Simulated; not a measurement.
## Worked example: self-consistent single point of the (001) slab of BP (cut from a parent of space group no. 216; 12 atoms in the cell) in the unnamed code

Method of the run: PBE, PAW files (plane waves; the unnamed code).

Input:

Unnamed-code input:
```yaml
crystal:
  lattice:
    - [3.20470700, 0.00000000, 0.00000000]
    - [-3.20470700, 3.20470700, 0.00000000]
    - [0.00000000, 0.00000000, 26.46330000]
  atoms:
    - { symbol: B, position_ang: [-0.02573059, -0.07401591, 10.31422995] }
    - { symbol: B, position_ang: [1.51400293, 1.56788688, 8.15003482] }
    - { symbol: B, position_ang: [0.09926259, 0.03433523, 14.92442791] }
    - { symbol: B, position_ang: [1.71665258, 1.55280232, 12.50372401] }
    - { symbol: B, position_ang: [0.04143686, 0.05592214, 19.49519555] }
    - { symbol: B, position_ang: [1.59273297, 1.64694700, 17.18010668] }
    - { symbol: P, position_ang: [-0.14442974, 1.54364647, 9.33257384] }
    - { symbol: P, position_ang: [1.61430385, -0.00750863, 6.96881896] }
    - { symbol: P, position_ang: [0.04828212, 1.71610137, 13.84586319] }
    - { symbol: P, position_ang: [1.46600924, -0.03921920, 11.58600323] }
    - { symbol: P, position_ang: [-0.00369503, 1.64377434, 18.43936281] }
    - { symbol: P, position_ang: [1.69529641, -0.02655100, 16.03951198] }
basis:
  ecutwfc: 420.0
kpoints:
  mp_grid: { grid: [12, 8, 1] }
hamiltonian:
  xc: pbe
  pseudopotentials: { paw: { folder: ./paw }, kind: paw }
scf:
  occupations: { method: fermi_dirac, width: 0.1 }
output:
  forces: true
  eigenvalues: true
  stress: true
```

The program printed (abridged):

```
WARN dft: RAYON_NUM_THREADS=1 ignored (pool sized by the plan → 1); use --threads N
Pseudopotentials: kind: paw
Pseudopotential: B, paw, valence charge 3
Pseudopotential: P, paw, valence charge 5
Crystal: 12 atoms, lattice volume = 271.782 Å³
Basis set: ecut = 420 eV, 5321 PW (Γ), exchange–correlation on 48×64×360 points (8 copies of the dense FFT grid, shifted against one another)
Bands: 36, of which v1, the nominal top of the filled ones, is band 24 counted from 1 (23 counted from 0)
Symmetry: 1 space group operations
Space group: P1 (ITA 1), of the structure as read, at distance tolerance 6.5e-5 Å
k-points: 50 of 96 (time reversal used)
Initial density: superposition of atomic densities (neutral atoms: chi_scale 0, normalization atom)
Initial wavefunctions: pseudopotential atomic-orbital guess
Eigensolver: davidson
Functional: x = pbe(κ = 0.804, μ = 0.2195149727645171), c = pbe(β = 0.06672455060314922)
SCF iter   1: F=—  HF=-5472.542549 eV  |F-HF|=—  |Δ(HF+E_count)|=         —  Δρ=6.20e-2  dr2=1.73e1  ethr=3.10e-3  ⟨swp⟩=9.8  Hψ=12139  notcnv=0  defer=52
all-band conjugate gradients solve this SCF's bands
preconditioner: auto → LDOS
SCF iter   2: F=—  HF=-5471.998953 eV  |F-HF|=—  |Δ(HF+E_count)|=   5.44e-1  Δρ=4.64e-2  dr2=3.96e1  ethr=3.10e-3  ⟨swp⟩=5.0  Hψ=6146  notcnv=0  defer=106  recentre
SCF iter   3: F=—  HF=-5468.860617 eV  |F-HF|=—  |Δ(HF+E_count)|=    3.14e0  Δρ=1.21e-2  dr2=1.90e0  ethr=3.10e-3  ⟨swp⟩=4.3  Hψ=4930  notcnv=0  defer=100
SCF iter   4: F=—  HF=-5468.751910 eV  |F-HF|=—  |Δ(HF+E_count)|=   1.09e-1  Δρ=3.45e-3  dr2=1.34e-1  ethr=3.10e-3  ⟨swp⟩=1.2  Hψ=2216  notcnv=0  defer=108
SCF iter   5: F=—  HF=-5468.737316 eV  |F-HF|=—  |Δ(HF+E_count)|=   1.46e-2  Δρ=1.00e-3  dr2=2.21e-2  ethr=2.80e-4  ⟨swp⟩=2.2  Hψ=2980  notcnv=0  defer=141
SCF iter   6: F=—  HF=-5468.735918 eV  |F-HF|=—  |Δ(HF+E_count)|=   1.40e-3  Δρ=4.75e-4  dr2=4.36e-3  ethr=4.60e-5  ⟨swp⟩=2.1  Hψ=2421  notcnv=0  defer=141
SCF iter   7: F=—  HF=-5468.735380 eV  |F-HF|=—  |Δ(HF+E_count)|=   5.38e-4  Δρ=1.99e-4  dr2=9.75e-4  ethr=9.09e-6  ⟨swp⟩=2.5  Hψ=2440  notcnv=0  defer=141
SCF iter   8: F=—  HF=-5468.735346 eV  |F-HF|=—  |Δ(HF+E_count)|=   3.39e-5  Δρ=7.44e-5  dr2=7.63e-5  ethr=2.03e-6  ⟨swp⟩=2.3  Hψ=2437  notcnv=0  defer=141
SCF iter   9: F=—  HF=-5468.735349 eV  |F-HF|=—  |Δ(HF+E_count)|=   2.97e-6  Δρ=2.80e-5  dr2=5.54e-6  ethr=1.59e-7  ⟨swp⟩=2.5  Hψ=2879  notcnv=0  defer=141
SCF iter  10: F=—  HF=-5468.735350 eV  |F-HF|=—  |Δ(HF+E_count)|=   6.96e-7  Δρ=1.06e-5  dr2=6.09e-7  ethr=1.15e-8  ⟨swp⟩=2.2  Hψ=2709  notcnv=0  defer=141
SCF iter  11: F=—  HF=-5468.735350 eV  |F-HF|=—  |Δ(HF+E_count)|=   2.09e-7  Δρ=5.03e-6  dr2=2.82e-7  ethr=2.08e-10  ⟨swp⟩=18.2  Hψ=12911  notcnv=0
SCF iter  12: F=-5468.735350 eV  HF=-5468.735350 eV  |F-HF|=9.12e-9  |Δ(HF+E_count)|=   9.62e-9  Δρ=1.83e-6  dr2=3.11e-8  ethr=2.08e-10  ⟨swp⟩=3.7  Hψ=7397  notcnv=0
SCF 1 converged in 12 iterations: F = -5468.735350 eV  dr2 = 3.11e-8
SCF converged after 12 iterations
Free energy (F): -5468.735350 eV
Harris-Foulkes:  -5468.735350 eV  (|F-HF|=9.12e-9)
Internal energy: -5468.615737 eV  (E = F + TS)
E sigma→0 (E₀):  -5468.675543 eV
Entropy (-TS):   -0.119613 eV (-9.968 meV/atom)
Fermi energy:    1.931381 eV
--- Per-component energies (eV) ---
  E_band       = -208.429210
  E_kinetic    = 706.865146
  E_local      = -21204.691871  (includes V_loc(G=0)·N_el)
  E_nonlocal   = 242.408026
  E_hartree    = 10351.965020
  E_xc         = -632.979767
  E_vxc        = -595.927878  (∫ρ·V_xc dr)
  E_paw        = -3817.408882  (= ΣΔE_a)
  E_vpaw       = -61.015078  (= ΣTr[D̂ρ^β])
  E_aug_tail   = 0.000031  (compensation charges beyond the density's cutoff)
  E_ewald      = 8885.226560
  E_smearing   = -0.119613  (= −TS)
  E_closure    = 0.000000  (closes the sum)
  Σ components = -5468.735350   (vs F -5468.735350, Δ=0.00e0)
--- Forces (eV/Å), atoms counted from 1 ---
  atom   1  B     -0.89262533     0.56071608     2.26244094
  atom   2  B     -0.20453357     0.17793563    -0.29403017
  atom   3  B     -0.31306731     1.14213603     0.21103011
  atom   4  B     -0.81738549     0.97509362     3.59172670
  atom   5  B     -0.05615713    -0.24563618    -1.22795953
  atom   6  B      0.41869581    -0.96780740     0.84032178
  atom   7  P      0.86928611    -0.18773142    -2.10797178
  atom   8  P     -0.34693269    -0.28954930     0.65090164
  atom   9  P      0.31395808    -2.23297510    -2.25393203
  atom  10  P      1.36721734    -0.39327532    -2.68088999
  atom  11  P      0.06907598     0.22776180     0.03402949
  atom  12  P     -0.40752834     1.23333065     0.97429982
  max |Σ_I F_I| component: 3.30e-5 eV/Å
--- Stress (GPa, compression-positive) ---
       -3.739439       0.077603       0.561047
        0.077603       2.716929      -0.121557
        0.561047      -0.121557      -0.976036
  P = ⅓ Tr σ = -0.6662 GPa (-6.662 kbar)
  The stress holds the Pulay correction. Without it, at fixed plane waves, as pw.x and ABINIT print it: P = -0.7022 GPa
--- Band table (eV; the first three rows and the last of 50) ---
  k-point 0: bands = ["-13.7369", "-13.0722", "-12.1094", "-11.2816", "-9.9577", "-8.7341", "-6.1858", "-4.6189", "-2.8916", "-2.6620", "-2.1731", "-2.0267", "-1.5559", "-1.1580", "-1.0902", "-0.6383", "-0.4963", "0.2309", "0.3801", "0.7314", [...]
  k-point 1: bands = ["-13.5497", "-12.8897", "-11.9329", "-11.1175", "-9.8170", "-8.5790", "-6.1695", "-4.7792", "-3.7045", "-3.1690", "-2.8649", "-2.0613", "-1.9891", "-1.7603", "-1.3672", "-0.8702", "-0.4624", "-0.3035", "0.2004", "0.3306", [...]
  k-point 2: bands = ["-12.9957", "-12.3538", "-11.4225", "-10.6641", "-9.5097", "-8.1915", "-6.4938", "-5.8291", "-4.9949", "-4.3861", "-3.9698", "-3.1546", "-2.5045", "-2.1608", "-1.5906", "-1.3121", "-0.9108", "-0.3660", "-0.0589", "0.1370", [...]
  k-point 49: bands = ["-11.1281", "-10.9664", "-10.7333", "-10.4942", "-10.2509", "-8.7966", "-6.9634", "-6.6855", "-5.8262", "-5.5199", "-4.3770", "-3.8236", "-2.7099", "-2.5872", "-1.3073", "-1.1319", "-0.6999", "-0.5792", "-0.4556", "-0.1139", [...]
```

The run converged in 12 iterations.

The starting cell comes from a database of computed structures (which also holds hypothetical and non-ambient phases and stackings), without a prior relaxation at this level. The slab is cut from that crystal, and its faces are unrelaxed. Its atoms were displaced at random. Spin polarisation is off, though cut faces can carry moments; the slab shows no gap. The two faces of this cut differ, and no dipole correction was used. Forces in this geometry exceed 1 eV/Å.

Cost on one core of a shared machine: roughly 60 s.
